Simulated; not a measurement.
Start from AlAs in the zinc blende structure (space group F-43m, No. 216; a = 5.6765 Å).

The other end (x = 1) is GaAs in the zinc blende structure (space group F-43m, No. 216): 22.73 Å³/atom, gap 0.97 eV.

Computed with r2SCAN, PAW, 500 eV (no spin-orbit coupling), earlier PAW set.

Base values:

| Item | Result |
|---|---|
| Valence-band top at Γ | 0.00, 0.00, 0.00 eV |

It is then changed as follows: a fraction x = 0.25 of the Al sites is given to Ga, ordered in a cell of 8 atoms (starting symmetry P-4m2) and fully relaxed.

Tabulated Pauling electronegativity and covalent radius: Al 1.61, 1.21 Å; Ga 1.81, 1.22 Å.

Starting cell:

```xyz
8
Lattice="0.0000 -2.8369 -2.8369 0.0000 -2.8369 2.8369 -11.3476 0.0000 0.0000" Properties=species:S:1:pos:R:3 pbc="T T T"
As    -7.0922    -4.2553     1.4184
As    -4.2553    -1.4184     1.4184
As    -1.4184    -1.4184    -1.4184
As    -9.9291    -4.2553    -1.4184
Ga     0.0000     0.0000     0.0000
Al    -8.5107    -2.8369     0.0000
Al    -5.6738     0.0000     0.0000
Al    -2.8369    -2.8369     0.0000
```

### Question
What happens to the deviation of the volume from the linear, gap character, mean first-shell distances and valence-band top at Γ?

### Answer
The deviation of the volume from the linear (Vegard-type) interpolation is 0.0 %; the gap character (in this cell's own zone, which can be folded) is indirect, Γ → M; the mean first-shell distances amounts to Al–As 2.457 Å (end compound 2.458 Å), Ga–As 2.458 Å (end compound 2.453 Å); the valence-band top at Γ (three highest levels, from the VBM) changes from 0.00, 0.00, 0.00 eV to 0.00, 0.00, -0.02 eV.

These are small ordered cells, not random alloys; other orderings at the same x differ. Whether these cells are dynamically stable was not tested. k-point labels follow each cell's own Brillouin zone.
